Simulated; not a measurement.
```
Nb
1.0
    2.86822     0.00000     0.00000
   -1.43411     2.48395     0.00000
    0.00000     0.00000    31.48956
Nb
12
Direct
  0.00000   0.00000   0.00000
  0.33333   0.66667   0.08327
  0.00000   0.00000   0.16664
  0.33333   0.66667   0.25000
  0.00000   0.00000   0.33336
  0.33333   0.66667   0.41673
  0.00000   0.00000   0.50000
  0.66667   0.33333   0.58327
  0.00000   0.00000   0.66664
  0.66667   0.33333   0.75000
  0.00000   0.00000   0.83336
  0.66667   0.33333   0.91673
```

The numbers are results of PBE (plane waves to 420 eV, PAW), not measurements. No spin–orbit coupling; the runs are not spin-polarised. Its k-point mesh 27×27×4, Fermi–Dirac width 0.1 eV.

Problem. This stack holds a planar fault. Which, and at what energy?

Solution. 2 × I1 fault in 2H of Nb (in a parent form that need not be the stable one), layers chhhhhchhhhh; about -55 mJ/m² each.
